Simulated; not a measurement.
Structure of amorphous Si32La4O82 on silicon (001) (periodic cell): Atoms 1 to 64 are the crystal's; the lateral cell is the crystal's, and c was relaxed.

```
CELL_PARAMETERS angstrom
     10.94000     0.00000     0.00000
      0.00000    10.94000     0.00000
      0.00000     0.00000    25.58600
ATOMIC_POSITIONS crystal
  Si 0.16654 0.15753 0.98982
  Si 0.33775 0.31836 0.00625
  Si 0.09022 0.61038 0.00042
  Si 0.36891 0.93769 0.99679
  Si 0.60785 0.09874 0.01312
  Si 0.88066 0.40424 0.99431
  Si 0.67235 0.65158 0.99868
  Si 0.86241 0.86411 0.01595
  Si 0.02033 0.20478 0.05564
  Si 0.20146 0.04097 0.08406
  Si 0.99999 0.74120 0.06344
  Si 0.23446 0.47862 0.05344
  Si 0.49524 0.24159 0.06206
  Si 0.73921 0.98478 0.06711
  Si 0.50568 0.72466 0.05591
  Si 0.75536 0.50124 0.05708
  Si 0.12594 0.34841 0.11095
  Si 0.38517 0.11165 0.11966
  Si 0.12826 0.85672 0.11805
  Si 0.37709 0.59405 0.10694
  Si 0.62900 0.36929 0.10978
  Si 0.88082 0.10380 0.11285
  Si 0.62263 0.84575 0.11633
  Si 0.87927 0.61175 0.11597
  Si 0.99689 0.98095 0.16955
  Si 0.25121 0.23610 0.16944
  Si 0.00568 0.48114 0.16531
  Si 0.26188 0.72653 0.16430
  Si 0.50185 0.97445 0.16907
  Si 0.75234 0.23500 0.16155
  Si 0.50350 0.48530 0.16635
  Si 0.74965 0.72630 0.17123
  Si 0.12075 0.11040 0.22168
  Si 0.37985 0.36065 0.22008
  Si 0.13494 0.60693 0.21920
  Si 0.37277 0.85603 0.22238
  Si 0.63077 0.10401 0.21715
  Si 0.87112 0.36071 0.21561
  Si 0.62067 0.60649 0.22568
  Si 0.87499 0.85481 0.22184
  Si 0.99614 0.24679 0.27108
  Si 0.24121 0.97945 0.27497
  Si 0.00777 0.73508 0.27261
  Si 0.25894 0.48379 0.27470
  Si 0.49830 0.22380 0.26933
  Si 0.75369 0.98236 0.27338
  Si 0.49714 0.73970 0.27921
  Si 0.74915 0.47028 0.27467
  Si 0.12344 0.36772 0.32596
  Si 0.35375 0.12140 0.32403
  Si 0.12057 0.85817 0.33464
  Si 0.36395 0.61799 0.33173
  Si 0.62730 0.32891 0.32615
  Si 0.87974 0.11267 0.32223
  Si 0.63512 0.86026 0.33062
  Si 0.88807 0.59814 0.32031
  Si 0.01819 0.02241 0.37884
  Si 0.22911 0.23511 0.38172
  Si 0.03602 0.52240 0.37831
  Si 0.21165 0.70007 0.38581
  Si 0.54136 0.97847 0.39634
  Si 0.73417 0.19118 0.38019
  Si 0.50887 0.53387 0.38886
  Si 0.74931 0.70503 0.36964
  Si 0.92349 0.59045 0.57593
  Si 0.99323 0.00640 0.91997
  Si 0.80875 0.06878 0.83046
  Si 0.72351 0.48539 0.89992
  Si 0.25367 0.27770 0.82411
  Si 0.37388 0.83017 0.47893
  Si 0.40459 0.93201 0.87365
  Si 0.10554 0.42681 0.61627
  Si 0.39699 0.89054 0.69231
  Si 0.29722 0.71808 0.93174
  Si 0.85130 0.38788 0.45829
  Si 0.05847 0.73977 0.89084
  Si 0.65722 0.88394 0.64337
  Si 0.40968 0.25182 0.73939
  Si 0.02916 0.79550 0.63713
  Si 0.72922 0.09963 0.56785
  Si 0.36713 0.36434 0.63515
  Si 0.49032 0.31587 0.90108
  Si 0.07638 0.57367 0.72077
  Si 0.87895 0.33359 0.57730
  Si 0.49725 0.23671 0.54275
  Si 0.57775 0.71383 0.54654
  Si 0.91978 0.98211 0.49139
  Si 0.60255 0.13769 0.89916
  Si 0.16724 0.94636 0.55193
  Si 0.81725 0.73340 0.48696
  Si 0.59516 0.47649 0.49443
  Si 0.33553 0.52814 0.76724
  Si 0.29441 0.05326 0.77989
  Si 0.46347 0.65572 0.85634
  Si 0.88785 0.60589 0.80771
  Si 0.47707 0.59503 0.70212
  La 0.62367 0.79617 0.77272
  La 0.92533 0.90155 0.75252
  La 0.18169 0.20690 0.49797
  La 0.15007 0.09363 0.66844
  O  0.99797 0.92694 0.66330
  O  0.02007 0.67945 0.94567
  O  0.92366 0.99259 0.42860
  O  0.36509 0.56573 0.82815
  O  0.27729 0.91844 0.51087
  O  0.61838 0.77131 0.60257
  O  0.16018 0.02601 0.75496
  O  0.28220 0.94120 0.66062
  O  0.67212 0.59375 0.93885
  O  0.24031 0.01105 0.01133
  O  0.32389 0.26254 0.68073
  O  0.91236 0.26537 0.01413
  O  0.24016 0.37746 0.59883
  O  0.84049 0.47233 0.59616
  O  0.39834 0.95684 0.75192
  O  0.58847 0.11949 0.54984
  O  0.99393 0.68207 0.83968
  O  0.40497 0.49782 0.65601
  O  0.73087 0.98869 0.60930
  O  0.46983 0.29741 0.60017
  O  0.96378 0.53495 0.75960
  O  0.73258 0.47629 0.46774
  O  0.43393 0.80584 0.84300
  O  0.19326 0.07722 0.57994
  O  0.01513 0.30627 0.60497
  O  0.63555 0.61168 0.38309
  O  0.78439 0.22729 0.59414
  O  0.59739 0.64382 0.83414
  O  0.10725 0.10042 0.93486
  O  0.73977 0.85138 0.69394
  O  0.57744 0.33561 0.51032
  O  0.64295 0.08799 0.40991
  O  0.44244 0.75382 0.52570
  O  0.96760 0.45624 0.43098
  O  0.00986 0.47967 0.98982
  O  0.09265 0.46311 0.67724
  O  0.89744 0.07552 0.88274
  O  0.88780 0.09608 0.77812
  O  0.42515 0.65005 0.91901
  O  0.39634 0.82355 0.03326
  O  0.30298 0.01100 0.84327
  O  0.88476 0.61891 0.51633
  O  0.40560 0.74200 0.70116
  O  0.05974 0.00738 0.51168
  O  0.06668 0.70641 0.68858
  O  0.42108 0.03664 0.36952
  O  0.76374 0.76957 0.98805
  O  0.82096 0.07314 0.51838
  O  0.12096 0.82829 0.58648
  O  0.52681 0.93710 0.66593
  O  0.80930 0.39713 0.93727
  O  0.28754 0.74618 0.44035
  O  0.59743 0.41248 0.88260
  O  0.52565 0.00797 0.88674
  O  0.53069 0.39484 0.36800
  O  0.58592 0.56354 0.54661
  O  0.42038 0.36349 0.95417
  O  0.48079 0.90750 0.44794
  O  0.23201 0.68056 0.98447
  O  0.75666 0.93095 0.81698
  O  0.04225 0.88810 0.88658
  O  0.81153 0.52021 0.84906
  O  0.49066 0.52280 0.45298
  O  0.69359 0.15602 0.84899
  O  0.67471 0.12400 0.95567
  O  0.11985 0.12214 0.40538
  O  0.93333 0.95384 0.97369
  O  0.67521 0.75498 0.50154
  O  0.81463 0.70986 0.77618
  O  0.48222 0.02590 0.99068
  O  0.38006 0.29550 0.85888
  O  0.31255 0.36988 0.77074
  O  0.89426 0.84590 0.51102
  O  0.20678 0.71927 0.88211
  O  0.19703 0.58167 0.75660
  O  0.37316 0.20395 0.51242
  O  0.34457 0.87785 0.93416
  O  0.80888 0.26711 0.42646
  O  0.06579 0.53809 0.57735
  O  0.90951 0.33504 0.51429
  O  0.82829 0.73152 0.42421
  O  0.91665 0.71273 0.61183
```

These are PBE, scalar-relativistic without spin-orbit coupling (plane waves to 420 eV, PAW) values and carry that method's errors.

The film was packed at random, melted and quenched on the CHGNet potential while the crystal's atoms were held, annealed with the faces free, and all was then relaxed with DFT. O atoms were pushed apart under 1.9 Å during the dynamics, to hinder bonds among them. The hot cell started wider than the set density and was brought back towards it in steps. It is the lowest in DFT energy of 8 quenches. It is a model cell: composition and starting density were chosen by hand. No dispersion term was used.

Bonds are counted up to Si-Si 2.60 Å, Si-La 3.20 Å, Si-O 2.04 Å, La-La 3.96 Å, La-O 3.00 Å, O-O 1.58 Å. Two cations that share two anions don't count as bonded, nor two that share one unless they lie closer than Si-Si 2.38 Å, Si-La 3.11 Å, La-La 3.85 Å.

**Question.** Which bonds join crystal and film, and how many per nm² of interface (two interfaces a cell)?

**Answer.** Si-O: 39 (16.3 per nm²), Si-La: 1 (0.4 per nm²).

**Question.** Give the coordination and bond lengths of the film's atoms.

**Answer.** 
```yaml
Mean coordination of Si by anions: 3.69 (3 with 2, 4 with 3, 25 with 4); 4 close contacts or bonds to cations besides
Mean coordination of La by anions: 5.00 (1 with 4, 2 with 5, 1 with 6); 1 close contacts or bonds to cations besides
Mean coordination of O: 2.16 (69 with 2, 13 with 3)
Mean Si-O bond: 1.650 Å (spread 0.047 Å)
Mean La-O bond: 2.462 Å (spread 0.187 Å, 20 counted)
Mean Si-Si bond: 2.347 Å (spread 0.043 Å)
Bond angle at Si: mean 108.9°, spread 6.0°
Bond angle at La: mean 99.3°, spread 31.9°
Bond angle at O: mean 132.4°, spread 19.5°
```

**Question.** How many Si atoms have 0, 1, 2, 3 and 4 or more oxygen neighbours?

**Answer.** 0: 43, 1: 9, 2: 10, 3: 8, 4: 26.
